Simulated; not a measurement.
Base system: FeAs2 (space group Pnnm, No. 58; a = 5.244 Å, b = 5.906 Å, c = 2.841 Å; non-magnetic). Axes: x, y, z lie along a, b, c of the conventional cell.

The values are results of PBEsol (plane waves to 420 eV, PAW, no spin-orbit coupling), not measurements.

Now apply this change: an isotropic linear strain of +1.74 %; the atoms relax in the strained cell.

Question: Predict the stress tensor and what it implies for the stiffness.

Answer: Stress of the strained cell less that of the base (GPa, compression positive):
```
  -8.01    0.00    0.00
   0.00   -7.81    0.00
   0.00    0.00   -6.32
```

Then B = −ΔP/(ΔV/V₀) with ΔV/V₀ = 0.0531 gives secant stiffness values (nonlinear terms included at this strain): B (at held cell shape, above the free-shape value) ≈ 139 GPa.

As a check, the harmonic strain energy −½ V₀ Δσ:ε is 18 meV/atom; the computed energy rise is 19 meV/atom.

Stability against distortions was not tested. Starting moments died away, wholly or in part, for the base; another magnetic solution may exist. The final runs are not spin-polarised.

The program is a first-principles code.
